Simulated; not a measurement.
## WS2: stress against strain

WS2 (2H layered, P6_3/mmc, 16.485 Å³/atom at rest, c along z) under a strain ε along a direction in the basal plane (axis x), the other axes held. PBEsol-D3(BJ) in a plane-wave DFT program (PAW, default set), 420 eV, 12×12×3 Γ-centred mesh, Fermi-Dirac smearing 0.05 eV; ions are relaxed within the symmetry of each cell. Stress is positive for a compressed cell.

Here s stands for strain and y for stress xx.

| strain (%) | stress xx (GPa) |
|---|---|
| -1.20 | 3.49 |
| -0.60 | 1.70 |
| 0.00 | 0.00 |
| 0.60 | -1.62 |
| 1.20 | -3.17 |
| 3.00 | ? |

Taking a straight line for y over the 5 complete rows: Means: s 0, y 0.080. About the means, the sum of products is -9.9840 and the sum of squares of s is 3.6000; the slope is their ratio. Least squares gives y = 0.080 - 2.7733·s. Residuals (row less fit): 0.082, -0.044, -0.080, -0.036, 0.078; standard error 0.086 (degrees of freedom: 3). The slope gives the elastic constant C11 = 277 ± 5 GPa.

Task: Estimate the missing y (s = 3.00); what did the run itself give?

Result: y = 0.080 - 2.7733 × 3.0 = -8.240 GPa. The calculation gives -7.38 GPa, 0.860 GPa above the prediction (7.9 % of the range of y in the table once this row is filled in). The row lies outside the fitted rows, so this is an extrapolation. From the scatter of the fitted rows alone, a prediction at this place has a standard error of 0.166 GPa, so the miss is 5.2 times that.

One order more, fitted to all 11 runs of the series, follows each within 0.02, so the miss is the next term of a smooth law. Rows are the converged runs of the series near zero and its far end; series whose fitted rows scatter by over a few per cent of the range, as at a crossing or softening among them, aren't shown in this form. Most that stay on the fit to the last digits aren't either.
